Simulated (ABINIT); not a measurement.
Input and output of a self-consistent single point for SiOs (P2_13, 8 atoms in the cell) (ABINIT).

Method of the run: LDA (PW92), PAW (JTH v2.0 LDA PAW) (plane waves; ABINIT).

The change in words: lattice scaled by 0.98. Reference geometry:
```
CELL_PARAMETERS angstrom
      4.76599     0.00000     0.00000
      0.00000     4.76599     0.00000
      0.00000     0.00000     4.76599
ATOMIC_POSITIONS crystal
  Si 0.16476 0.33524 0.66476
  Si 0.33524 0.66476 0.16476
  Si 0.66476 0.16476 0.33524
  Si 0.83524 0.83524 0.83524
  Os 0.87717 0.62283 0.37717
  Os 0.62283 0.37717 0.87717
  Os 0.37717 0.87717 0.62283
  Os 0.12283 0.12283 0.12283
```

Reference input (self-consistent single point, DFT, LDA (PW92), plane waves, PAW (JTH v2.0 LDA PAW)): pseudos = [Si.LDA_PW-JTH.xml, Os.LDA_PW-JTH.xml]; ecut = 20 Ha; pawecutdg = 40 Ha; pawxcdev = 0; ixc = 7; occopt = 1; ngkpt = 6 6 6; nshiftk = 1; shiftk = 0 0 0; potentials = JTH v2.0 LDA PAW; nband = 26; kptopt = 1. This run's input differs from it in these lines:

```diff
@@ -3,3 +3,3 @@
 pseudos "Si.LDA_PW-JTH.xml, Os.LDA_PW-JTH.xml"
-acell 9.0064158127 9.0064158127 9.0064158127
+acell 8.8262871185 8.8262871185 8.8262871185
 rprim
@@ -23,2 +23,3 @@
 pawecutdg 40
+pawovlp -1
 pawxcdev 0
```

Log, with long lists cut:

```
--- !BeginCycle
solver: {iscf: 17, nstep: 60, nline: 4, wfoptalg: 10, }
tolerances: {tolvrs: 1.00E-12, }
...

     iter   Etot(hartree)      deltaE(h)  residm     nres2
 ETOT  1  -79.711408279511    -7.971E+01 9.444E-02 3.417E+01
 ETOT  2  -79.862887862660    -1.515E-01 9.567E-03 4.765E+00
 ETOT  3  -79.838441980635     2.445E-02 5.087E-03 1.058E+00
 ETOT  4  -79.836785690127     1.656E-03 3.410E-03 4.553E-02
 ETOT  5  -79.837489814923    -7.041E-04 1.348E-03 2.464E-02
   [... 26 lines left out ...]
 ETOT 32  -79.837990269937    -1.705E-13 3.172E-11 4.240E-11
 ETOT 33  -79.837990269937    -2.274E-13 1.101E-11 7.962E-11
 ETOT 34  -79.837990269937    -3.126E-13 8.909E-12 5.309E-12
 ETOT 35  -79.837990269937     0.000E+00 3.432E-12 4.999E-14
 At SCF step   35       nres2   =  5.00E-14 < tolvrs=  1.00E-12 =>converged.

 Cartesian components of stress tensor (hartree/bohr^3)
  sigma(1 1)= -4.22184951E-04  sigma(3 2)=  0.00000000E+00
  sigma(2 2)= -4.22184951E-04  sigma(3 1)=  0.00000000E+00
  sigma(3 3)= -4.22184951E-04  sigma(2 1)=  0.00000000E+00

 ----iterations are completed or convergence reached----

 reduced coordinates (array xred) for    8 atoms
       0.164760000000      0.335240000000      0.664760000000
       0.335240000000      0.664760000000      0.164760000000
       0.664760000000      0.164760000000      0.335240000000
       0.835240000000      0.835240000000      0.835240000000
       0.877170000000      0.622830000000      0.377170000000
       0.622830000000      0.377170000000      0.877170000000
   [... lines left out ...]
 Fermi (or HOMO) energy (hartree) =   0.40310   Average Vxc (hartree)=  -0.47881
   [... lines left out ...]
local_psp           : -1.62224296830187E+01
total_energy        : -7.98379901357899E+01
total_energy_eV     : -2.17250219619587E+03
...

-Cartesian components of stress tensor (GPa)         [Pressure=  1.2421E+01 GPa]
- sigma(1 1)= -1.24211080E+01  sigma(3 2)=  0.00000000E+00
- sigma(2 2)= -1.24211080E+01  sigma(3 1)=  0.00000000E+00
- sigma(3 3)= -1.24211080E+01  sigma(2 1)=  0.00000000E+00

 Calculation completed.
```

The run converged in 35 iterations. Against the reference run the free energy rises by 12.1 meV/atom, the pressure goes from -6.61 to 12.42 GPa, the largest force goes from 0.074 to 0.542 eV/Å and the gap on the mesh goes from 0.513 to 0.550 eV.

The starting cell comes from a database of computed structures (which also holds hypothetical and non-ambient phases and stackings), without a prior relaxation at this level. For this run, on top of that: lattice scaled by 0.98. Spin-orbit coupling is off. With a pressure of about 12 GPa the cell is away from its equilibrium volume at this level.

Cost on one core of a shared machine: roughly 6 min.
